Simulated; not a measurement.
A structure of (BaO)1/(AgBr)13 rock salt (001) superlattice on BaO off equilibrium:

```
CELL_PARAMETERS angstrom
      3.94120     0.00000     0.00000
      0.00000     3.94120     0.00000
      0.00000     0.00000    41.54108
ATOMIC_POSITIONS crystal
  Ba 0.00000 0.00000 0.00000
  O  0.50000 0.50000 0.00000
  Ag 0.50000 0.50000 0.06942
  Br 0.00000 0.00000 0.06942
  Ag 0.00000 0.00000 0.14119
  Br 0.50000 0.50000 0.14119
  Ag 0.50000 0.50000 0.21295
  Br 0.00000 0.00000 0.21295
  Ag 0.00000 0.00000 0.28471
  Br 0.50000 0.50000 0.28471
  Ag 0.50000 0.50000 0.35647
  Br 0.00000 0.00000 0.35647
  Ag 0.00000 0.00000 0.42824
  Br 0.50000 0.50000 0.42824
  Ag 0.50000 0.50000 0.50000
  Br 0.00000 0.00000 0.50000
  Ag 0.00000 0.00000 0.57176
  Br 0.50000 0.50000 0.57176
  Ag 0.50000 0.50000 0.64353
  Br 0.00000 0.00000 0.64353
  Ag 0.00000 0.00000 0.71529
  Br 0.50000 0.50000 0.71529
  Ag 0.50000 0.50000 0.78705
  Br 0.00000 0.00000 0.78705
  Ag 0.00000 0.00000 0.85881
  Br 0.50000 0.50000 0.85881
  Ag 0.50000 0.50000 0.93058
  Br 0.00000 0.00000 0.93058
```

Level of theory: PBE (plane waves to 420 eV, PAW). Spin–orbit coupling is left out. Its k-point mesh 6×6×1, Fermi–Dirac width 0.01 eV.

Q: What forces act on the atoms (eV/Å, in the order given), and what is the pressure?

A: 
```csv
atom,Fx,Fy,Fz
Ba1,0.000,0.000,0.000
O2,0.000,0.000,0.000
Ag3,0.000,0.000,-0.558
Br4,0.000,0.000,1.792
Ag5,0.000,0.000,0.040
Br6,0.000,0.000,-0.042
Ag7,0.000,0.000,0.017
Br8,0.000,0.000,-0.017
Ag9,0.000,0.000,0.013
Br10,0.000,0.000,-0.013
Ag11,0.000,0.000,0.009
Br12,0.000,0.000,-0.009
Ag13,0.000,0.000,0.004
Br14,0.000,0.000,-0.004
Ag15,0.000,0.000,0.000
Br16,0.000,0.000,0.000
Ag17,0.000,0.000,-0.004
Br18,0.000,0.000,0.004
Ag19,0.000,0.000,-0.009
Br20,0.000,0.000,0.009
Ag21,0.000,0.000,-0.013
Br22,0.000,0.000,0.013
Ag23,0.000,0.000,-0.017
Br24,0.000,0.000,0.017
Ag25,0.000,0.000,-0.040
Br26,0.000,0.000,0.042
Ag27,0.000,0.000,0.558
Br28,0.000,0.000,-1.792
```

Pressure: 4.10 GPa.
